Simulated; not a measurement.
Subject: the reaction energy. Reaction: CuC16 (Cm) → 10 C (graphite) + CuC6 (Amm2). Negative: the products are lower in energy.

C (graphite, P6₃/mmc), 4 atoms in the cell, k-point mesh 18×18×6 on the run's own vectors. Conventional cell: a = b = 2.465 Å, c = 6.742 Å, α = β = 90.00°, γ = 120.00°.

CuC6 (Amm2), 7 atoms in the cell; this is a structure built by hand that this text hasn't matched to a measured one; spin state with PBE: run without spin, k-point mesh 10×10×10 on the run's own vectors.
```
CuC6
1.0
    4.08965     0.00000     0.00000
    0.00000     3.73681     2.16365
    0.00000    -3.73681     2.16365
C Cu
6 1
Direct
  0.00000   0.96751   0.96751
  0.00000   0.62642   0.96496
  0.00000   0.29796   0.63032
  0.00000   0.96496   0.62642
  0.00000   0.63032   0.29796
  0.00000   0.30327   0.30327
  0.50000   0.89376   0.89376
```

CuC16 (Cm), 17 atoms in the cell; this is a structure built by hand that this text hasn't matched to a measured one; spin state with PBE: run without spin, k-point mesh 8×8×5 on the run's own vectors.
```xyz
17
Lattice="-4.2952 2.4810 -0.1077 -4.2952 -2.4810 -0.1077 -1.2532 0.0000 7.2305" Properties=species:S:1:pos:R:3 pbc="T T T"
C      0.4563     0.0000    -0.0994
C     -0.9732     0.0000    -0.1217
C     -9.1409     0.0000     3.6938
C     -1.9817     0.0000     3.8764
C     -1.6964    -1.2306    -0.1279
C     -3.1254    -1.2415    -0.1841
C     -6.9988     1.2488     3.7397
C     -4.1227    -1.2482     3.8118
C     -1.6964     1.2306    -0.1279
C     -3.1254     1.2415    -0.1841
C     -6.9988    -1.2488     3.7397
C     -4.1227     1.2482     3.8118
C     -3.8258     0.0000    -0.1925
C     -5.2689     0.0000    -0.2063
C     -4.8366     0.0000     3.7614
C     -6.2841     0.0000     3.7170
Cu    -5.4861     0.0000     1.7916
```

All numbers come from an electronic-structure code, plane waves with PAW, the program's default PAW set, cutoff 420 eV, 500 eV for r2SCAN. The structures are at rest with PBE+D3(BJ); other levels are single points on them. Neutral cells; Fermi-Dirac smearing of at most 0.05 eV in the solids, energies taken to zero width. The lattices are those relaxed with PBE+D3(BJ), so at other levels the solids can be strained, which adds to the spread. Larger cells are relaxed on a coarser mesh till forces fall under 0.03 eV/Å, which some starts already meet. A dispersion term (D3(BJ), or D4 for r2SCAN) was computed beside these levels and is taken off wherever the name lacks it. Nuclei at rest; no vibrational terms. The structures are the rest points that the relaxations reached, not proven lowest.

What value does PBE+D3(BJ) give?

0.11 eV, for CuC16 (Cm) → 10 C (graphite) + CuC6 (Amm2).

How does the value move with the functional?


```tsv
Method	value (eV)	less PBE+D3(BJ)
r2SCAN	0.19	0.08
r2SCAN+D4	0.18	0.07
```

The levels shown span 0.08 eV, from PBE+D3(BJ) (0.11) to r2SCAN (0.19).
